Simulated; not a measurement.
## Amorphous C80

It comes from a melt-quench run on a machine-learned potential (CHGNet), relaxed afterwards by DFT. The hot cell started wider than the set density and was brought back towards it in steps. It is the lowest in DFT energy of 2 quenches. It is a model cell: composition and starting density were chosen by hand, and all elements were melted together. The geometry includes D3(BJ) dispersion.

Level of theory: PBE-D3(BJ), scalar-relativistic without spin-orbit coupling (plane waves to 420 eV, PAW). Geometry, pressure, stress and energy are those of the PBE run. Its sampling: a 2×2×2 Γ-centred mesh; Fermi-Dirac width 0.05 eV; no spin polarisation. The levels at the Fermi energy are partly filled. A closed spacing in one fast-quenched cell at PBE doesn't show the material to be a metal.

```json
{
 "number_of_atoms_in_the_cell": "80",
 "Density (volume relaxed, with D3(BJ))": "2.21 g/cm³",
 "volume_per_atom": "9.04 Å³",
 "Pressure on a 2×2×2 Γ-centred mesh": "0.00 GPa",
 "Largest force and stress component on that mesh (the relaxation ran on one k-point at (1/4, 1/4, 1/4))": "0.28 eV/Å and 0.3 GPa",
 "Energy relative to graphite (lowest mix at this level among the phases computed, not always the ambient ones)": "63.5 kJ/mol-atom",
 "Gap on a 2×2×2 Γ-centred mesh (PBE)": "within the smearing (under twice its width)"
}
```

Neighbours within C-C 1.80 Å count as bonded.

```json
{
 "Mean coordination of C": "3.08 (74 with 3, 6 with 4)",
 "Mean C-C bond": "1.456 Å (spread 0.062 Å, 123 counted)",
 "Bond angle at C": "mean 117.6°, spread 10.8°"
}
```

Its density started from a set value of 2.96 g/cm³. Cooling (nominally 250 K/ps over its main leg) ran many orders faster than in experiment, which tends to leave more defects and strain. One small periodic cell is one sample of the glass; other quenches scatter about these values. Volume and shape were free in the relaxation. On a 2×2×2 Γ-centred mesh force components of up to 0.28 eV/Å stay, since the relaxation ran on one k-point at (1/4, 1/4, 1/4).
